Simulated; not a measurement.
Substrate model: Si(100) 2x1 dimer surface, one row of 4 dimers, 5 layers, bottom layer H-capped and fixed, every top atom capped by H; cell 7.7 x 15.3 Å; two neighbouring H replaced by OH; about 5 Å thick over the host's atoms, 24 atoms held; the lower dihydride is canted and the layers over it are shifted sideways by a few tenths of an Å, alike in all states. Computed with PBE-D3(BJ) (plane waves to 420 eV, PAW). k mesh 2 x 1 x 1. The slab states were run without spin polarisation. No spin-orbit coupling. Slab thickness, cell and mesh are as stated and are not converged limits. All energies are electronic energies at 0 K, without vibrations.

Step: the surface fragment of HfCl4 exchanges a second ligand with a neighbouring O-H group, starting from the surface left by an earlier step (HfCl4 exchanges a ligand with a surface O-H group and HCl forms), after HCl has left. Start, atoms near the reaction:

| atom | x (Å) | y (Å) | z (Å) |
|---|---|---|---|
| Si(32) | 1.633 | 8.332 | 7.598 |
| H(60) | 1.168 | 12.107 | 8.986 |
| O(62) | -2.886 | 8.455 | 9.148 |
| O(64) | 0.850 | 8.554 | 9.172 |
| H(65) | 1.005 | 9.478 | 9.479 |
| Hf(a0) | -1.233 | 8.260 | 10.110 |
| Cl(a2) | -0.799 | 6.077 | 9.257 |
| Cl(a3) | -1.737 | 7.674 | 12.303 |
| Cl(a4) | -0.740 | 10.601 | 10.480 |

An image on its path:

```
atom     x (Å)   y (Å)   z (Å)
------  ------  ------  ------
Si(32)   1.692   8.341   7.668
H(60)    1.142  12.171   8.983
O(62)   -2.544   8.430   9.069
O(64)    0.890   8.481   9.207
H(65)    1.046   9.372   9.751
Hf(a0)  -1.040   8.191  10.257
Cl(a2)  -0.808   5.848  10.084
Cl(a3)  -1.874   8.217  12.423
Cl(a4)   0.168  10.395  10.979
```

Q: Which atoms feel the largest forces, and does the image come before the top or after it?

A: 
| atom | Fx | Fy | Fz (eV/Å) |
|---|---|---|---|
| H(65) | -0.02 | -0.51 | -0.44 |
| Cl(a4) | -0.38 | -0.23 | -0.10 |
| Hf(a0) | -0.07 | 0.22 | 0.18 |
The image lies before the top, +0.32 eV over the start.
